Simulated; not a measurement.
**A computed series for BAs: element substitutions**

Base system: BAs in the zinc blende structure (space group F-43m, No. 216; a = 4.784 Å).

Each row replaces one element on all its sites; cell and atoms are relaxed.

All numbers come from r2SCAN, scalar-relativistic without spin-orbit coupling.

| case | volume per atom | band gap |
|---|---|---|
| base | 13.69 Å³ | 1.38 eV |
| B → Ir | 20.43 Å³ | zero |
| B → Si | 22.67 Å³ | zero |
| As → Bi | 20.69 Å³ | 0.39 eV |

Spin-orbit coupling, missing from the scalar runs, can matter with Bi. Whether these cells are dynamically stable was not tested. As relaxed here, IrAs, SiAs and BiB are hypothetical phases, not in the database extracts checked. All final runs are without spin polarisation. An odd electron count without spin: SiAs.
